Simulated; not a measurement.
A set of cells, compared by their step of the vacuum level across the slab (top less bottom).

Cell A: a slab of Al2O3 (corundum, R-3c) cut along (0001), 121 atoms, hexagonal cell of 9.62 Å (80.1 Å²), symmetry P1 within 0.02 Å, 13.4 Å thick under 17 Å of vacuum, in-plane vectors held at the crystal's; planes from bottom to top: Al4O12 | Al8 | O12 | Al8 | O12 | Al4 × 2 | O12 | Al8 | O12 | Al11O12 | Al | Rb; added, foreign or displaced atoms, above the top plane and within the planes: three times Al bound to 3 O at 1.72–1.74 Å; Rb bound to 3 O at 2.78–2.79 Å; spin state with PBE: net moment 1.0 μB a cell, k-point mesh 3×3×1.
```xyz
121
Lattice="9.6175 0.0000 0.0000 -4.8087 8.3290 0.0000 0.0000 0.0000 30.3663" Properties=species:S:1:pos:R:3 pbc="T T T"
Al     4.8088     8.3063    19.3414
Al     2.4038     1.3877     8.7161
Al    -0.0557     2.8052    18.9539
Al    -0.0002     2.7762     9.6992
Al     2.4038     1.3878    11.8762
Al    -0.0068     2.7772    12.3351
Al    -0.0003    -0.0008     9.9653
Al    -0.0042    -0.0009    13.9916
Al    -0.0274     2.7582    16.2717
Al     0.0095    -0.0190    16.6145
Al     2.4034     1.3876    14.5517
Al     2.4040     1.3866    18.5994
O      3.2891    -0.0644     8.8197
O      3.9272     1.4460    19.7348
O      8.0271     2.8808     8.8218
O      1.5910     2.6766    19.7371
O      0.7035     1.3472     8.8195
O      1.6924     0.0384    19.7349
O      0.9328     1.3919    13.1878
O      1.4953     2.7723    10.9866
O      3.1356     0.1122    13.1876
O     -0.7456     4.0739    10.9902
O      3.1424     2.6595    13.1876
O     -0.7535     1.4830    10.9894
O     -1.4638     2.7603    17.5574
O      1.4911    -0.0228    15.3791
O      0.7342     1.4076    17.6040
O      8.8965     1.2632    15.3587
O      0.7932     4.0652    17.6367
O      1.6383     2.8834    15.3789
Al     7.2123     4.1634    20.5134
Al    -0.0011     5.5520     8.7178
Al    -2.4035     6.8768    18.9535
Al    -2.4055     6.9407     9.6993
Al    -0.0021     5.5514    11.8824
Al    -2.4030     6.9346    12.3352
Al     7.2125     4.1642     9.9705
Al     7.2123     4.1643    14.0662
Al    -2.3759     6.9268    16.2720
Al     7.2123     4.1643    16.7771
Al    -0.0066     5.5494    14.5558
Al    -0.0599     5.5392    18.7036
O      0.8839     4.0998     8.8179
O      1.4969     5.5969    19.7347
O      5.6238     7.0445     8.8177
O     -0.8040     6.8777    19.7528
O     -1.7009     5.5113     8.8219
O     -0.7852     4.2125    19.7490
O     -1.4742     5.5555    13.2020
O     -0.9091     6.9349    10.9895
O      0.7313     4.2748    13.1899
O     -3.1500     8.2381    10.9864
O      0.7437     6.8242    13.1842
O     -3.1565     5.6464    10.9905
O     -3.9191     6.9835    17.6372
O     -0.9249     4.1617    15.3954
O     -1.6590     5.6810    17.5572
O      6.4745     5.4473    15.3962
O     -1.5887     8.2601    17.6025
O     -0.7346     7.0733    15.3580
Al     4.8276     0.0115    19.3447
Al     7.2126     1.3883     8.7179
Al     4.8617     2.8088    18.9532
Al     4.8081     2.7754     9.6997
Al     7.2124     1.3895    11.8824
Al     4.8121     2.7808    12.3357
Al     4.8083     0.0001     9.9656
Al     4.8105    -0.0030    13.9922
Al     4.8056     2.8080    16.2717
Al     4.8186     0.0180    16.6149
Al     7.2130     1.3944    14.5561
Al     7.2312     1.4452    18.7024
O      8.0985    -0.0637     8.8163
O      8.7615     1.4203    19.7532
O      3.2188     2.8805     8.8198
O      6.4451     2.7366    19.7475
O      5.5124     1.3480     8.8182
O      6.5044     0.0680    19.7362
O      5.7400     1.3926    13.1901
O      6.3046     2.7723    10.9906
O      7.9418     0.1070    13.1848
O      4.0648     4.0743    10.9899
O      7.9519     2.6623    13.2021
O      4.0569     1.4821    10.9867
O      3.2554     2.8232    17.6036
O      6.2984    -0.0045    15.3843
O      5.5280     1.4437    17.6361
O      4.0813     1.3030    15.3785
O      5.5253     4.0516    17.5569
O      6.4702     2.8834    15.3958
Al     2.3841     4.1729    19.3436
Al     4.8086     5.5520     8.7177
Al     2.4037     6.9401    18.9731
Al     2.4038     6.9404     9.6929
Al     4.8096     5.5515    11.8824
Al     2.4036     6.9404    12.3239
Al     2.4032     4.1640     9.9656
Al     2.4048     4.1672    13.9920
Al     2.4033     6.9402    16.2983
Al     2.3822     4.1647    16.6147
Al     4.8134     5.5490    14.5562
Al     4.8481     5.5070    18.7025
O      5.6937     4.1003     8.8220
O      6.3601     5.5416    19.7488
O      0.8133     7.0453     8.8166
O      4.0196     6.8256    19.7344
O      3.1082     5.5106     8.8166
O      4.0619     4.1938    19.7532
O      3.3341     5.5611    13.1846
O      3.9014     6.9348    10.9835
O      5.5421     4.2749    13.2023
O      1.6599     8.2402    10.9837
O      5.5485     6.8252    13.1904
O      1.6500     5.6463    10.9835
O      0.8813     7.0136    17.6184
O      3.8579     4.1561    15.3580
O      3.1018     5.5861    17.6175
O      1.6616     5.4568    15.3841
O      3.2279     8.2232    17.6188
O      4.0592     7.0398    15.3851
Rb     2.3922     1.3881    22.0684
```

Cell B: a slab of Al2O3 (corundum, R-3c) cut along (0001), 121 atoms, hexagonal cell of 9.62 Å (80.1 Å²), symmetry P1 within 0.02 Å, 12.9 Å thick under 17 Å of vacuum, in-plane vectors held at the crystal's; planes from bottom to top: Al4O12 | Al8 | O12 | Al8 | O12 | Al4 × 2 | O12 | Al8 | O12 | Al9 | AlO12 | Al2 | Sr; added, foreign or displaced atoms, above the top plane and within the planes: Al bound to 3 O at 1.70 Å; Al bound to 5 O at 1.74–2.18 Å; two times Al bound to 3 O at 1.74–1.80 Å; Sr bound to 3 O at 2.37–2.51 Å; spin state with PBE: net moment 0.0 μB a cell, k-point mesh 3×3×1.
```
CELL_PARAMETERS angstrom
      9.61749     0.00000     0.00000
     -4.80874     8.32899     0.00000
      0.00000     0.00000    29.86631
ATOMIC_POSITIONS crystal
  Al 0.99872 0.00071 0.66363
  Al 0.33390 0.16692 0.29169
  Al 0.17067 0.33451 0.63236
  Al 0.16713 0.33350 0.32448
  Al 0.33394 0.16692 0.39769
  Al 0.16788 0.33367 0.41263
  Al 0.00052 0.00027 0.33361
  Al 0.00069 0.00034 0.46950
  Al 0.17162 0.33538 0.54338
  Al 0.99925 0.00179 0.55914
  Al 0.33402 0.16690 0.48686
  Al 0.33633 0.16842 0.62372
  O  0.33883 0.99261 0.29512
  O  0.49267 0.16949 0.66124
  O  0.00814 0.34607 0.29507
  O  0.33119 0.32581 0.66025
  O  0.15465 0.16197 0.29509
  O  0.17889 0.00638 0.66184
  O  0.18085 0.16780 0.44159
  O  0.32254 0.33291 0.36775
  O  0.33296 0.01314 0.44158
  O  0.16788 0.48951 0.36767
  O  0.48770 0.32002 0.44168
  O  0.01133 0.17813 0.36767
  O  0.01020 0.34441 0.59113
  O  0.15259 0.00136 0.51459
  O  0.16604 0.18018 0.58862
  O  0.00112 0.15667 0.51548
  O  0.32089 0.48823 0.58723
  O  0.34897 0.34734 0.51471
  Al 0.99255 0.49645 0.64211
  Al 0.33392 0.66691 0.29162
  Al 0.16930 0.83684 0.63263
  Al 0.16724 0.83353 0.32448
  Al 0.33413 0.66706 0.39759
  Al 0.16734 0.83425 0.41263
  Al 0.00052 0.50021 0.33350
  Al 0.00065 0.50023 0.46735
  Al 0.16655 0.83750 0.54382
  Al 0.00046 0.50096 0.55450
  Al 0.33516 0.66750 0.48698
  Al 0.33737 0.66679 0.61942
  O  0.33889 0.49265 0.29517
  O  0.48941 0.66736 0.66226
  O  0.00813 0.84616 0.29516
  O  0.33179 0.82330 0.66117
  O  0.15467 0.66199 0.29506
  O  0.17552 0.50822 0.66034
  O  0.18129 0.66791 0.44117
  O  0.32263 0.83311 0.36767
  O  0.33335 0.51341 0.44161
  O  0.16785 0.98958 0.36773
  O  0.48715 0.81979 0.44177
  O  0.01124 0.67829 0.36767
  O  0.01159 0.83650 0.58885
  O  0.15285 0.49851 0.51400
  O  0.16237 0.67108 0.58946
  O  0.00264 0.65580 0.51434
  O  0.31891 0.98561 0.58835
  O  0.34495 0.84534 0.51530
  Al 0.50350 0.00518 0.68098
  Al 0.83381 0.16680 0.29166
  Al 0.66181 0.32965 0.63332
  Al 0.66725 0.33362 0.32456
  Al 0.83376 0.16663 0.39762
  Al 0.66651 0.33291 0.41275
  Al 0.50051 0.00015 0.33363
  Al 0.50016 0.00002 0.47003
  Al 0.66376 0.32797 0.54392
  Al 0.49965 0.99923 0.56027
  Al 0.83285 0.16602 0.48713
  Al 0.82610 0.16304 0.62454
  O  0.83865 0.99249 0.29523
  O  0.99625 0.17629 0.66133
  O  0.50820 0.34612 0.29515
  O  0.82477 0.32058 0.66054
  O  0.65461 0.16190 0.29520
  O  0.67250 0.00171 0.66081
  O  0.68093 0.16733 0.44167
  O  0.82249 0.33292 0.36772
  O  0.83353 0.01365 0.44175
  O  0.66765 0.48942 0.36773
  O  0.98735 0.31937 0.44120
  O  0.51128 0.17825 0.36779
  O  0.51489 0.33212 0.58789
  O  0.65287 0.99878 0.51490
  O  0.66705 0.17902 0.58740
  O  0.49928 0.15117 0.51447
  O  0.83575 0.49340 0.59106
  O  0.84641 0.34832 0.51418
  Al 0.50254 0.49588 0.68087
  Al 0.83384 0.66690 0.29171
  Al 0.66271 0.83093 0.63268
  Al 0.66720 0.83356 0.32473
  Al 0.83367 0.66689 0.39764
  Al 0.66712 0.83340 0.41306
  Al 0.50061 0.50025 0.33364
  Al 0.50056 0.50009 0.47009
  Al 0.66712 0.83276 0.54394
  Al 0.50373 0.50038 0.56046
  Al 0.83350 0.66735 0.48717
  Al 0.83192 0.66838 0.62494
  O  0.83873 0.49254 0.29510
  O  0.99868 0.67306 0.66040
  O  0.50825 0.84604 0.29523
  O  0.82342 0.82130 0.66261
  O  0.65469 0.66208 0.29525
  O  0.67569 0.50436 0.66055
  O  0.68109 0.66722 0.44187
  O  0.82247 0.83309 0.36790
  O  0.83301 0.51346 0.44127
  O  0.66761 0.98924 0.36788
  O  0.98733 0.81981 0.44156
  O  0.51153 0.67826 0.36790
  O  0.51121 0.83014 0.58772
  O  0.65634 0.49961 0.51571
  O  0.66825 0.68030 0.58887
  O  0.50184 0.65273 0.51471
  O  0.82301 0.99022 0.58939
  O  0.84756 0.84884 0.51478
  Sr 0.31085 0.65755 0.72516
```

Computed with an electronic-structure code (plane waves, PAW), the program's default PAW set, cutoff 420 eV, 500 eV for r2SCAN. The structures are at rest with PBE, within the held lattices; other levels are single points on them. Neutral cells; Fermi-Dirac smearing of at most 0.05 eV in the solids, energies taken to zero width. The lattices are those relaxed with PBE, so at other levels the solids can be strained, which adds to the spread. Larger cells are relaxed from a start prepared with the learned potential CHGNet, on a coarser mesh till forces fall under 0.03 eV/Å, which some starts already meet. Cells are local rest points, mostly with their start's symmetry. Spin states are those reached from the starting moments, not proven ground states. No correction for cell size. The runs are scalar-relativistic, without spin-orbit coupling. A dispersion term ran beside these levels; it doesn't touch the electrons. The step measures the slab's dipole per area along the normal.

### Question
What does PBE give for the step of the vacuum level across the slab (top less bottom) of each cell (eV)?

### Answer
```tsv
cell	PBE
A	-0.23
B	-0.60
```

With PBE the value of A exceeds that of B by 0.37 eV.

### Question
And at the other levels?

### Answer
| cell | r2SCAN |
|---|---|
| A | -0.17 |
| B | -0.68 |

With r2SCAN the value of A exceeds that of B by 0.51 eV.

The program is a first-principles code.
